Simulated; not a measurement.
Consider this model of alpha cristobalite, O on a Si site. The frame is taken from a snapshot of dynamics held at 650 K (mean kinetic temperature of the stretch 656 K), run with the CHGNet potential and a short-range wall. The name is that of the starting crystal, which the dynamics can distort; the cell is held at a set size, which can lie a per cent or two off the relaxed lattice, and any defect was built in by hand and is neutral. The stretch lasted under a few ps.

```xyz
48
Lattice="10.1902 0.0000 0.0000 0.0000 10.1902 0.0000 0.0000 0.0000 7.1156" Properties=species:S:1:pos:R:3 pbc="T T T"
Si     3.9954     0.9319     5.4916
Si     1.2442     4.1216     1.7567
Si     3.6094     3.7200     3.8193
Si     1.4533     1.3866     0.2030
O      2.8567     0.8863     6.7163
O      3.7540     2.2336     4.5593
O      2.1033     3.7938     3.1051
O      3.6094     4.7749     5.1306
O      0.8247     0.4735     1.4444
O      0.2562     1.0392     6.2586
O      1.4533     2.9768     0.4523
O      4.7543     3.9474     2.7266
Si     4.0735     6.3310     5.0933
Si     0.8822     9.1192     1.9275
Si     3.5094     8.8220     3.3601
Si     1.7502     6.8284     7.0043
O      3.2090     6.9648     6.3396
O      3.7657     7.2651     3.7732
O      1.8350     8.9278     3.2010
O      3.8095     9.8579     4.5692
O      1.7219     5.5019     0.9691
O      0.6674     6.6178     5.8041
O      1.3610     8.1358     0.6595
O      4.5067     9.2493     2.1536
Si     9.0850     1.2295     5.3835
Si     6.1167     4.0509     1.7513
Si     8.8312     3.7110     3.5198
Si     6.6520     1.2331     0.2093
O      7.7694     1.7262     6.2640
O      8.8224     2.0971     4.0150
O      7.4343     4.1571     2.9997
O      9.3895     4.7232     4.6802
O      7.0103     0.0083     1.2931
O      5.4096     0.7160     6.2908
O      6.2942     2.5626     1.0814
O      9.9457     3.7151     2.2981
Si     9.3800     6.3537     5.2396
Si     6.1932     8.8639     1.6965
O      8.6077     8.9120     3.5928
Si     6.6204     6.4586     6.8138
O      8.1623     6.5410     6.2405
O      9.0037     6.9924     3.7683
O      6.6266     8.3787     3.2532
O      8.2801     9.9322     5.1185
O      6.1969     5.2101     0.7505
O      5.6864     6.4950     5.5240
O      6.2808     7.8234     0.5302
O      9.3888     8.4844     1.9896
```

The numbers are results of PBE, scalar-relativistic without spin-orbit coupling (plane waves to 420 eV, PAW), not measurements. Sampling: a 2×2×3 Γ-centred mesh; Fermi-Dirac width 0.01 eV; collinear spin, started from moments on atoms next to the defect (it ended at a net 0.0 μB, but in a broken-symmetry state whose up and down spin densities cancel, with an absolute magnetization of 2.0 μB per cell; no other start was tried, so the spin state can be metastable).

What static pressure (without the ions' kinetic part) does the frame have on this sampling and cutoff?

-3.61 GPa

Give the DFT forces beside those of the CHGNet potential, and the mean absolute difference of the components.


```json
[
 {"atom": "Si1", "Fx": "-0.16", "Fy": "0.27", "Fz": "1.83", "Fx CHGNet": "-0.22", "Fy CHGNet": "0.22", "Fz CHGNet": "1.72"},
 {"atom": "Si2", "Fx": "0.00", "Fy": "-1.41", "Fz": "-1.96", "Fx CHGNet": "-0.19", "Fy CHGNet": "-1.43", "Fz CHGNet": "-1.88"},
 {"atom": "Si3", "Fx": "-1.41", "Fy": "-1.29", "Fz": "1.31", "Fx CHGNet": "-1.58", "Fy CHGNet": "-1.32", "Fz CHGNet": "1.45"},
 {"atom": "Si4", "Fx": "-1.00", "Fy": "-0.28", "Fz": "0.00", "Fx CHGNet": "-0.99", "Fy CHGNet": "-0.35", "Fz CHGNet": "0.04"},
 {"atom": "O5", "Fx": "0.42", "Fy": "0.05", "Fz": "-0.35", "Fx CHGNet": "0.42", "Fy CHGNet": "0.10", "Fz CHGNet": "-0.37"},
 {"atom": "O6", "Fx": "0.22", "Fy": "1.26", "Fz": "-0.57", "Fx CHGNet": "0.25", "Fy CHGNet": "1.31", "Fz CHGNet": "-0.54"},
 {"atom": "O7", "Fx": "1.74", "Fy": "0.22", "Fz": "0.21", "Fx CHGNet": "1.95", "Fy CHGNet": "0.32", "Fz CHGNet": "0.17"},
 {"atom": "O8", "Fx": "0.47", "Fy": "-0.52", "Fz": "-2.14", "Fx CHGNet": "0.46", "Fy CHGNet": "-0.59", "Fz CHGNet": "-2.23"},
 {"atom": "O9", "Fx": "1.19", "Fy": "0.38", "Fz": "0.29", "Fx CHGNet": "1.18", "Fy CHGNet": "0.28", "Fz CHGNet": "0.33"},
 {"atom": "O10", "Fx": "-1.25", "Fy": "0.58", "Fz": "-2.23", "Fx CHGNet": "-1.32", "Fy CHGNet": "0.60", "Fz CHGNet": "-2.27"},
 {"atom": "O11", "Fx": "0.22", "Fy": "1.18", "Fz": "1.94", "Fx CHGNet": "0.20", "Fy CHGNet": "1.19", "Fz CHGNet": "1.95"},
 {"atom": "O12", "Fx": "1.29", "Fy": "0.77", "Fz": "-1.25", "Fx CHGNet": "1.28", "Fy CHGNet": "0.79", "Fz CHGNet": "-1.22"},
 {"atom": "Si13", "Fx": "0.69", "Fy": "1.62", "Fz": "1.26", "Fx CHGNet": "0.64", "Fy CHGNet": "1.52", "Fz CHGNet": "1.14"},
 {"atom": "Si14", "Fx": "-2.61", "Fy": "-1.45", "Fz": "-1.79", "Fx CHGNet": "-2.14", "Fy CHGNet": "-1.29", "Fz CHGNet": "-1.45"},
 {"atom": "Si15", "Fx": "-0.10", "Fy": "0.48", "Fz": "0.76", "Fx CHGNet": "-0.26", "Fy CHGNet": "0.49", "Fz CHGNet": "0.82"},
 {"atom": "Si16", "Fx": "-0.20", "Fy": "-2.55", "Fz": "0.51", "Fx CHGNet": "-0.02", "Fy CHGNet": "-2.33", "Fz CHGNet": "0.53"},
 {"atom": "O17", "Fx": "0.24", "Fy": "0.11", "Fz": "0.12", "Fx CHGNet": "0.28", "Fy CHGNet": "0.08", "Fz CHGNet": "0.06"},
 {"atom": "O18", "Fx": "0.35", "Fy": "-1.18", "Fz": "0.47", "Fx CHGNet": "0.33", "Fy CHGNet": "-1.13", "Fz CHGNet": "0.42"},
 {"atom": "O19", "Fx": "1.11", "Fy": "-0.10", "Fz": "-0.15", "Fx CHGNet": "1.06", "Fy CHGNet": "-0.10", "Fz CHGNet": "-0.32"},
 {"atom": "O20", "Fx": "-0.23", "Fy": "-1.32", "Fz": "-0.58", "Fx CHGNet": "-0.19", "Fy CHGNet": "-1.34", "Fz CHGNet": "-0.59"},
 {"atom": "O21", "Fx": "-0.65", "Fy": "0.36", "Fz": "0.12", "Fx CHGNet": "-0.66", "Fy CHGNet": "0.30", "Fz CHGNet": "0.14"},
 {"atom": "O22", "Fx": "-0.15", "Fy": "0.03", "Fz": "0.21", "Fx CHGNet": "-0.38", "Fy CHGNet": "-0.02", "Fz CHGNet": "0.11"},
 {"atom": "O23", "Fx": "-0.27", "Fy": "2.08", "Fz": "1.62", "Fx CHGNet": "-0.26", "Fy CHGNet": "2.01", "Fz CHGNet": "1.68"},
 {"atom": "O24", "Fx": "1.26", "Fy": "-0.72", "Fz": "-1.34", "Fx CHGNet": "1.38", "Fy CHGNet": "-0.61", "Fz CHGNet": "-1.45"},
 {"atom": "Si25", "Fx": "-1.80", "Fy": "-0.94", "Fz": "0.02", "Fx CHGNet": "-1.71", "Fy CHGNet": "-0.68", "Fz CHGNet": "-0.06"},
 {"atom": "Si26", "Fx": "1.66", "Fy": "-3.73", "Fz": "4.79", "Fx CHGNet": "1.61", "Fy CHGNet": "-4.12", "Fz CHGNet": "5.02"},
 {"atom": "Si27", "Fx": "2.36", "Fy": "-1.05", "Fz": "0.08", "Fx CHGNet": "2.56", "Fy CHGNet": "-1.11", "Fz CHGNet": "0.41"},
 {"atom": "Si28", "Fx": "-1.36", "Fy": "-0.64", "Fz": "-0.62", "Fx CHGNet": "-1.11", "Fy CHGNet": "-0.52", "Fz CHGNet": "-0.80"},
 {"atom": "O29", "Fx": "1.03", "Fy": "0.26", "Fz": "1.04", "Fx CHGNet": "1.12", "Fy CHGNet": "0.20", "Fz CHGNet": "1.23"},
 {"atom": "O30", "Fx": "1.23", "Fy": "1.08", "Fz": "0.40", "Fx CHGNet": "1.25", "Fy CHGNet": "1.14", "Fz CHGNet": "0.35"},
 {"atom": "O31", "Fx": "-4.06", "Fy": "0.48", "Fz": "-2.72", "Fx CHGNet": "-4.33", "Fy CHGNet": "0.60", "Fz CHGNet": "-2.91"},
 {"atom": "O32", "Fx": "-0.07", "Fy": "0.99", "Fz": "0.80", "Fx CHGNet": "-0.14", "Fy CHGNet": "1.02", "Fz CHGNet": "1.01"},
 {"atom": "O33", "Fx": "-0.45", "Fy": "1.56", "Fz": "-1.36", "Fx CHGNet": "-0.49", "Fy CHGNet": "1.46", "Fz CHGNet": "-1.30"},
 {"atom": "O34", "Fx": "0.61", "Fy": "0.98", "Fz": "0.92", "Fx CHGNet": "0.56", "Fy CHGNet": "1.01", "Fz CHGNet": "0.97"},
 {"atom": "O35", "Fx": "-0.43", "Fy": "0.72", "Fz": "0.14", "Fx CHGNet": "-0.44", "Fy CHGNet": "0.83", "Fz CHGNet": "0.20"},
 {"atom": "O36", "Fx": "-0.14", "Fy": "0.98", "Fz": "-0.59", "Fx CHGNet": "-0.04", "Fy CHGNet": "0.98", "Fz CHGNet": "-0.59"},
 {"atom": "Si37", "Fx": "-0.15", "Fy": "-2.10", "Fz": "-2.04", "Fx CHGNet": "0.38", "Fy CHGNet": "-2.79", "Fz CHGNet": "-1.90"},
 {"atom": "Si38", "Fx": "-1.53", "Fy": "1.04", "Fz": "3.50", "Fx CHGNet": "-1.72", "Fy CHGNet": "1.15", "Fz CHGNet": "2.91"},
 {"atom": "O39", "Fx": "0.07", "Fy": "-1.86", "Fz": "-0.41", "Fx CHGNet": "0.14", "Fy CHGNet": "0.35", "Fz CHGNet": "0.55"},
 {"atom": "Si40", "Fx": "0.40", "Fy": "0.76", "Fz": "0.55", "Fx CHGNet": "0.35", "Fy CHGNet": "0.65", "Fz CHGNet": "0.42"},
 {"atom": "O41", "Fx": "-1.37", "Fy": "-0.29", "Fz": "2.16", "Fx CHGNet": "-1.43", "Fy CHGNet": "-0.29", "Fz CHGNet": "2.10"},
 {"atom": "O42", "Fx": "0.11", "Fy": "0.76", "Fz": "0.61", "Fx CHGNet": "0.18", "Fy CHGNet": "0.58", "Fz CHGNet": "-0.39"},
 {"atom": "O43", "Fx": "0.13", "Fy": "0.41", "Fz": "-0.98", "Fx CHGNet": "0.27", "Fy CHGNet": "0.02", "Fz CHGNet": "-0.63"},
 {"atom": "O44", "Fx": "1.51", "Fy": "-0.49", "Fz": "-1.22", "Fx CHGNet": "0.78", "Fy CHGNet": "-0.53", "Fz CHGNet": "-0.40"},
 {"atom": "O45", "Fx": "0.59", "Fy": "2.57", "Fz": "-2.42", "Fx CHGNet": "0.64", "Fy CHGNet": "2.91", "Fz CHGNet": "-2.67"},
 {"atom": "O46", "Fx": "-1.76", "Fy": "-0.84", "Fz": "-1.07", "Fx CHGNet": "-1.68", "Fy CHGNet": "-0.86", "Fz CHGNet": "-0.94"},
 {"atom": "O47", "Fx": "0.18", "Fy": "-1.43", "Fz": "-1.02", "Fx CHGNet": "0.22", "Fy CHGNet": "-1.40", "Fz CHGNet": "-0.83"},
 {"atom": "O48", "Fx": "2.08", "Fy": "2.22", "Fz": "1.14", "Fx CHGNet": "1.84", "Fy CHGNet": "0.72", "Fz CHGNet": "-0.01"}
]
```
(forces in eV/Å)
Mean absolute difference 0.162 eV/Å against an r.m.s. DFT component of 1.32 eV/Å.
